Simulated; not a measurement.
**Response to strain in PbS**

Start from PbS (space group Cmcm, No. 63; a = 4.129 Å, b = 11.736 Å, c = 4.260 Å; a cell from a computed database, its experimental status unchecked; an extended Pb–S network, not a molecular crystal). Axes: x, y, z lie along a, b, c of the conventional cell.

Strains are applied to the cell and any free atomic positions relax; under biaxial strain the out-of-plane vector relaxes too.

Computed with r2SCAN+rVV10 (PAW; 500 eV plane waves; scalar-relativistic without spin-orbit coupling), earlier PAW set.

Notes on the quantities. pressure: mean of the normal stresses, compression positive.

```csv
variant,shortest interatomic distance,band gap,pressure
base,268.3 pm,1.34 eV,0.00 GPa
"biaxial strain −1.30 %, plane normal [001], relaxed out of plane",268.1 pm,1.34 eV,0.52 GPa
"biaxial strain −0.77 %, plane normal [001], relaxed out of plane",268.2 pm,1.35 eV,?
isotropic strain −1.83 %,268.2 pm,1.14 eV,2.87 GPa
isotropic strain −1.00 %,268.4 pm,1.23 eV,1.46 GPa
isotropic strain +1.31 %,268.0 pm,1.49 eV,-1.54 GPa
isotropic strain +3.71 %,266.5 pm,1.66 eV,-3.52 GPa
isotropic strain +5.40 %,265.2 pm,1.73 eV,-4.40 GPa
uniaxial strain ε_xx = −5.13 %,270.1 pm,0.87 eV,3.09 GPa
```

**Question.** Fill in the withheld entries from the trend.

**Answer.** 
- biaxial strain −0.77 %, plane normal [001], relaxed out of plane, pressure: 0.30 GPa

With Pb present, leaving out spin-orbit coupling can change the band edges. Whether these cells are dynamically stable was not tested. This is not the structure that PbS has at room temperature and ambient pressure.
